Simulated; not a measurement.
## FeS2, pressure series

Consider FeS$_{2}$ (space group Pnnm, No. 58; non-magnetic).

```xyz
6
Lattice="4.3675 0.0000 0.0000 0.0000 5.3331 0.0000 0.0000 0.0000 3.3444" Properties=species:S:1:pos:R:3 pbc="T T T"
Fe     2.1837     2.6666     1.6722
Fe     0.0000     0.0000     0.0000
S      3.0886     4.6634     1.6722
S      0.9048     3.3363     0.0000
S      3.4626     1.9969     0.0000
S      1.2789     0.6697     1.6722
```

Cell and atoms are relaxed at each pressure.

The values are results of PBEsol (PAW; 420 eV plane waves; scalar-relativistic without spin-orbit coupling), not measurements.

| case | volume per atom | smallest direct gap | band gap |
|---|---|---|---|
| base | 12.98 Å³ | 1.23 eV | 0.92 eV |
| pressure −2 GPa | 13.14 Å³ | 1.20 eV | 0.89 eV |
| pressure −1 GPa | 13.06 Å³ | 1.22 eV | 0.90 eV |
| pressure 3 GPa | 12.77 Å³ | 1.26 eV | 0.95 eV |
| pressure 7 GPa | 12.51 Å³ | ___ | 1.00 eV |
| pressure 15 GPa | 12.07 Å³ | 1.37 eV | 1.08 eV |
| pressure 30 GPa | 11.42 Å³ | 1.39 eV | 1.10 eV |
| pressure 50 GPa | 10.77 Å³ | 1.40 eV | 1.06 eV |
| pressure 75 GPa | 10.16 Å³ | 1.39 eV | 0.99 eV |
| pressure 100 GPa | ___ | 1.37 eV | 0.90 eV |

Question: Complete the table.

Answer: 
- pressure 7 GPa, smallest direct gap: 1.30 eV
- pressure 100 GPa, volume per atom: 9.68 Å³

Load acts through the strain it causes; cell and atoms are relaxed under it. Stability against distortions was not tested. Competing high-pressure phases were not computed. Starting moments died away, wholly or in part, for the base; another magnetic solution may exist. All final runs are without spin polarisation.
